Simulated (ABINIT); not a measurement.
ABINIT run on InN (P6_3mc, 4 atoms in the cell): self-consistent single point.

Level of theory: LDA (PW92), PAW (JTH v2.0 LDA PAW) (plane waves; ABINIT).

```
CELL_PARAMETERS angstrom
      3.55879     0.00000     0.00000
     -1.77939     3.08200     0.00000
      0.00000     0.00000     5.74575
ATOMIC_POSITIONS crystal
  In 0.66667 0.33333 0.50048
  In 0.33333 0.66667 0.00048
  N  0.66667 0.33333 0.87952
  N  0.33333 0.66667 0.37952
```

Reference input (self-consistent single point, DFT, PBE, plane waves, PAW (JTH v2.0 PBE PAW)): pseudos = [In.GGA_PBE-JTH.xml, N.GGA_PBE-JTH.xml]; ecut = 707 eV; pawecutdg = 1415 eV; pawxcdev = 0; ixc = 11; occopt = 3; tsmear = 0.00367493 Ha; ngkpt = 7 7 4; nshiftk = 1; shiftk = 0 0 0; potentials = JTH v2.0 PBE PAW; nband = 24. This run's input differs from it in these lines:

```diff
@@ -1,4 +1,4 @@
-# InN, JTH v2.0 PBE PAW
+# InN, JTH v2.0 LDA PAW
 pp_dirpath "./"
-pseudos "In.GGA_PBE-JTH.xml, N.GGA_PBE-JTH.xml"
+pseudos "In.LDA_PW-JTH.xml, N.LDA_PW-JTH.xml"
 acell 3*1.0 Angstrom
@@ -21,3 +21,3 @@
 pawxcdev 0
-ixc 11
+ixc 7
 occopt 3
```

Its files differ too (potentials: JTH v2.0 PBE PAW → JTH v2.0 LDA PAW).

Output, abridged:

```
--- !BeginCycle
solver: {iscf: 17, nstep: 60, nline: 4, wfoptalg: 10, }
tolerances: {tolvrs: 1.00E-12, }
...

     iter   Etot(hartree)      deltaE(h)  residm     nres2
 ETOT  1  -136.47203063384    -1.365E+02 1.182E-01 5.005E+01
 ETOT  2  -136.45844951183     1.358E-02 2.740E-02 2.587E+01
 ETOT  3  -136.42361240199     3.484E-02 2.810E-03 2.069E+00
 ETOT  4  -136.42290024831     7.122E-04 1.582E-03 1.523E-01
 ETOT  5  -136.42279436203     1.059E-04 4.094E-04 1.694E-02
   [... 6 lines left out ...]
 ETOT 12  -136.42279337541    -1.364E-12 9.992E-05 9.912E-11
 ETOT 13  -136.42279337541     8.811E-13 8.429E-05 3.584E-11
 ETOT 14  -136.42279337541     2.558E-13 8.064E-05 4.441E-12
 ETOT 15  -136.42279337541    -1.279E-12 6.430E-05 4.204E-13
 At SCF step   15       nres2   =  4.20E-13 < tolvrs=  1.00E-12 =>converged.

 Cartesian components of stress tensor (hartree/bohr^3)
  sigma(1 1)=  2.29147873E-04  sigma(3 2)=  0.00000000E+00
  sigma(2 2)=  2.29147872E-04  sigma(3 1)=  0.00000000E+00
  sigma(3 3)=  2.18343556E-04  sigma(2 1)= -2.31112940E-13

 ----iterations are completed or convergence reached----

 reduced coordinates (array xred) for    4 atoms
       0.666666666659      0.333333333317      0.500480000000
       0.333333333325      0.666666666650      0.000480000000
       0.666666666659      0.333333333317      0.879520000000
       0.333333333325      0.666666666650      0.379520000000
 cartesian forces (eV/Angstrom) at end:
    1     -0.00000000000000    -0.00000000000000     0.00707862838215
   [... lines left out ...]
 Fermi (or HOMO) energy (hartree) =   0.18991   Average Vxc (hartree)=  -0.40535
 Fermi (or HOMO) energy (eV) =   5.16763   Average Vxc (eV)= -11.03010
   [... lines left out ...]
'-kT*entropy'       : -1.56379234210638E-04
total_energy        : -1.36422793592323E+02
total_energy_eV     : -3.71225300369426E+03
...

-Cartesian components of stress tensor (GPa)         [Pressure= -6.6358E+00 GPa]
- sigma(1 1)=  6.74176204E+00  sigma(3 2)=  0.00000000E+00
- sigma(2 2)=  6.74176203E+00  sigma(3 1)=  0.00000000E+00
- sigma(3 3)=  6.42388812E+00  sigma(2 1)= -6.79957630E-09

 Calculation completed.
```

The run converged in 15 iterations. Against the reference run the pressure goes from 1.90 to -6.64 GPa and the largest force goes from 0.000 to 0.007 eV/Å.

The starting cell comes from a database of computed structures (which also holds hypothetical and non-ambient phases and stackings), without a prior relaxation at this level. Its lattice was rescaled by a random factor within 2.5 % of one. With a pressure of about -7 GPa the cell is away from its equilibrium volume at this level. The run gives no clean gap (levels at the Fermi energy touch, overlap or are partly filled at this smearing), which alone does not show that the compound is a metal.

Cost on one core of a shared machine: roughly 2 min.
